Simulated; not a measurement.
# Dislocation cores: AlN (wurtzite), 1/3<11-20> screw dipole

Method: PBE (plane waves to 420 eV, PAW).

Two lines of opposite Burgers vector (3.130 Å) along the third cell vector, in a periodic array with alternating signs; 192 atoms, 1 lattice period(s) along the line, lines started 15.055 Å apart from the isotropic elastic field, cell sheared by the plastic strain and held. Neutral cell; one period admits no reconstruction along the line. Start: cut on the prismatic plane, start 0.05 of the period. The relaxation kept the symmetry of its start, so a lower minimum of less symmetry isn't excluded. k-points: Γ-centred 1×1×7 mesh; occupations: Fermi-Dirac, 0.050 eV; spin polarisation not allowed. Scalar-relativistic, no spin-orbit coupling.

Only a few starting structures were tried, so a lower one may exist.

```json
{
 "energy over the perfect cell per length of line (core and elastic energy of this array)": "1.488 eV/Å",
 "distance_between_the_nearest_two_lines_after_relaxation": "15.1 Å",
 "pressure_of_the_held_cell": "-0.47 GPa",
 "place_of_the_lines_against_their_start": "within 1.6 Å",
 "number of neighbours within 2.271 Å": "4 for 192 atoms",
 "mean Al-N distance (least to greatest)": "1.911 Å (1.860 to 2.088)",
 "Kohn-Sham gap of the cell on its k-mesh": "3.56 eV",
 "weight_of_the_highest_filled_level_on_the_atoms_near_the_cores": "0.67",
 "weight_of_the_lowest_empty_level_on_the_atoms_near_the_cores": "0.40"
}
```
